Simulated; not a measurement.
Consider a (11-20) superlattice of 2 layers of GaN and 6 of MgO (both in the wurtzite type), in-plane lattice that of GaN; the cell holds Ga4N4Mg12O12 (MgO held in this type, which need not be the stable form).

Calculation: PBE (plane waves to 420 eV, PAW). Spin–orbit coupling is left out; PBE gaps are too small against experiment. Its k-point mesh 4×5×2, Fermi–Dirac width 0.01 eV.

Predict its period and gap.

The period comes out as 13.23 Å and the in-plane lattice vectors, held fixed at those of GaN, are 5.574 Å (perpendicular to the wurtzite c axis) and 5.244 Å (along it). The PBE gap of the superlattice over the mesh and listed points off it is 2.05 eV.
